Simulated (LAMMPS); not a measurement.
One dislocation with several potentials (radii follow their cost): a straight 1/2<110> 60° mixed dislocation in Si (diamond structure), in a cylinder whose rim holds the anisotropic elastic field, started compact, atoms shaken at the start, in the glide set.

Potentials compared:
- MEAM AlSiMgCuFe.meam: classical force field (static), pair style meam, file AlSiMgCuFe.meam (LAMMPS); Jelinek, Groh, Horstemeyer, Houze, Kim, Wagner, Moitra and Baskes, Phys Rev B, 85, 245102 (2012)
- MEAM Si_2.meam.spline: classical force field (static), pair style meam/spline, file Si_2.meam.spline (LAMMPS); Du, Lenosky, Hennig, Goedecker, Wilkins, Phys Stat Sol, 248, 2050 (2011)
- MEAM library.meam-Si: classical force field (static), pair style meam, file library.meam (library.meam-Si) (LAMMPS); Baskes, Phys Rev B, 46, 2727-2742 (1992)
- Si.edip: classical force field (static), pair style edip, file Si.edip (LAMMPS); Justo, Bazant, Kaxiras, Bulatov and Yip, Phys Rev B, 58, 2539 (1998)
- Si.sw: classical force field (static), pair style sw, file Si.sw (LAMMPS); Stillinger and Weber,  Phys Rev B, 31, 5262, (1985)
- Si.tersoff: classical force field (static), pair style tersoff, file Si.tersoff (LAMMPS); Tersoff, Phys Rev B, 37, 6991 (1988)
- Si.tersoff.mod: classical force field (static), pair style tersoff/mod, file Si.tersoff.mod (LAMMPS); Kumagai, Izumi, Hara and Sakai, Comp Mat Sci, 39, 457 (2007)
- Si.tersoff.modc: classical force field (static), pair style tersoff/mod/c, file Si.tersoff.modc (LAMMPS)
- SiCGe.tersoff-Si(D)-Ge: classical force field (static), pair style tersoff, file SiCGe.tersoff (SiCGe.tersoff-Si(D)-Ge) (LAMMPS); Tersoff, Phys Rev B, 39, 5566 (1989)
- SiC_Erhart-Albe.tersoff: classical force field (static), pair style tersoff, file SiC_Erhart-Albe.tersoff (LAMMPS); Erhart and Albe, Phys Rev B, 71, 035211 (2005)

| potential | K | core energy (at a radius of one Burgers vector) | critical stress |
|---|---|---|---|
| Si.edip | 78.9 GPa | 0.52 eV/Å | between 4240 and 4750 MPa |
| MEAM AlSiMgCuFe.meam | 78.1 GPa | 0.56 eV/Å | - |
| MEAM Si_2.meam.spline | 60.1 GPa | 0.33 eV/Å | - |
| MEAM library.meam-Si | 76.1 GPa | 0.59 eV/Å | between 7520 and 8420 MPa |
| Si.sw | 62.7 GPa | 0.47 eV/Å | - |
| Si.tersoff | 20.6 GPa | 0.28 eV/Å | above the loading ceiling of 1300 MPa |
| Si.tersoff.mod | 79.1 GPa | 0.47 eV/Å | - |
| Si.tersoff.modc | 83.1 GPa | 0.39 eV/Å | - |
| SiCGe.tersoff-Si(D)-Ge | 66.1 GPa | 0.54 eV/Å | - |
| SiC_Erhart-Albe.tersoff | 71.9 GPa | 0.62 eV/Å | - |

Caution: a held rim pushes back on a moving core: stresses under about 20 MPa are upper bounds.

Caution: potentials that reach first neighbours alone give the stacking fault next to no energy, so partial spacings and core energies hang on the start.

Caution: the relaxed cores differ in structure, so their core energies don't compare like with like: Si.edip, Si.tersoff, Si.tersoff.modc, SiCGe.tersoff-Si(D)-Ge and SiC_Erhart-Albe.tersoff leave a three-coordinated atom, the three MEAM potentials and Si.sw a five-coordinated one.

Caution: a line period of one Burgers vector keeps the cores from the reconstructions that double the period.

Caution: the potential MEAM library.meam-Si is a first-neighbour MEAM set with a 4 Å cutoff, used here without a parameter file and away from the static properties it was fitted to.
